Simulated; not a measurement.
System: SiS2 (I-42d, No. 122, 6 atoms in the cell; start COD 1528804; the formula has other measured phases). Method: PBE0 (PAW).

Settings: plane-wave cutoff 460 eV, 6×6×6 k mesh, Fermi–Dirac smearing 0.01 eV, scalar-relativistic PAW data made under PBE.

Cell (measured lattice):

```xyz
6
Lattice="-2.7100 2.7100 4.3590 2.7100 -2.7100 4.3590 2.7100 2.7100 -4.3590" Properties=species:S:1:pos:R:3 pbc="T T T"
S      1.2314     1.3550     1.0897
S     -1.3550     1.4786     3.2692
S      1.4786     1.3550     5.4487
S      4.0650     1.2314    -1.0897
Si     0.0000     0.0000     0.0000
Si     0.0000     2.7100     2.1795
```

Problem. Give the computed band gap and smallest direct gap on the k points sampled.

Solution. 
- band gap = 4.68 eV (indirect)
- smallest direct gap on the k points sampled = 4.79 eV

Note: cell and atoms aren't relaxed at this level (largest force component 0.08 eV/Å, pressure 1.2 GPa).

The computed numbers hold no vibrational or temperature effects.

The result took about 6 core-minutes (a rough figure).
